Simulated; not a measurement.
# Do energy and pressure agree? Two volumes of WSi2 (I4mm, 3 atoms in the cell)

```
WSi2
1.0
   -1.60018     1.60018     3.90326
    1.60018    -1.60018     3.90326
    1.60018     1.60018    -3.90326
Si W
2 1
Direct
  0.67141   0.67141   0.00000
  0.33500   0.33500   0.00000
  0.00000   0.00000   0.00000
```

Method: PBE (plane waves, PAW).

Settings: basis.ecutwfc = 1010 eV; kpoints.mp_grid.grid = 12 12 12; hamiltonian.xc = pbe; hamiltonian.pseudopotentials = {kind: paw} (the program's default PAW files); scf.occupations.method = gaussian; scf.occupations.width = 0.1 eV. This cutoff ends a ladder whose last two steps agree within 1 meV/atom.

The second cell is the first with its lattice scaled by 0.98, at the same fractional positions.

The starting cell has typed, rounded lattice constants, without a prior relaxation at this level. Its lattice was rescaled by up to half a per cent. One atom was moved a little off its site on purpose. Spin polarisation is off. The program's pressure includes its estimate of the finite-basis (Pulay) stress.

| cell | volume (Å³/atom) | pressure (GPa) | F less the first cell's (meV/atom) |
|---|---|---|---|
| first | 13.3262 | 5.66 | 0.00 |
| second | 12.5425 | 22.64 | ? |

**Question.** Estimate the energy of the second cell from the pressures, and the bulk modulus between the two volumes.

**Answer.** With P = −dF/dV, the trapezoid gives ΔF ≈ −(P₁ + P₂)/2 · ΔV = −(14.150 GPa) · (-0.7837 Å³) = 69.21 meV/atom (1 eV/Å³ = 160.22 GPa). The modulus at fixed fractional positions is B = −ΔP/Δln V = 280 GPa, a mean over the interval; zero pressure lies outside it, so this is not the modulus at equilibrium. P(V) is curved, so the trapezoid lies high by about |ΔV|³·B·(1 + B′)/(12·V̄²) = 2.10 meV/atom for an assumed B′ = 4, which leaves 67.11 meV/atom. The runs gave 67.07 meV/atom, a miss of 0.04 meV/atom. Cases were kept where this miss is small, so the page shows the method and is no test of it.

Left out of this page: 15 runs of the series outside the window shown, repeating another row's setting, or not comparable.

Keys are those of the program.
